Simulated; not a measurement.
Start from Pb in the fcc (Cu type) structure (space group Fm-3m, No. 225; a = 5.0341 Å). Axes: x, y, z lie along the cube axes.

Level of theory: PBE, PAW, 420 eV (without spin-orbit coupling), earlier PAW set.

For the base:

| Item | Value |
|---|---|
| Band gap | zero |

Perturbation: a free-standing slab of 1 layer (1 atom, 1 a layer) is cut normal to [111], with 15 Å of vacuum and the in-plane cell held at bulk; forces were under the threshold from the start, so the atoms kept their bulk positions.

Task: Predict the new band gap.

Result: The band gap stays zero.

No phonon test of stability was made.
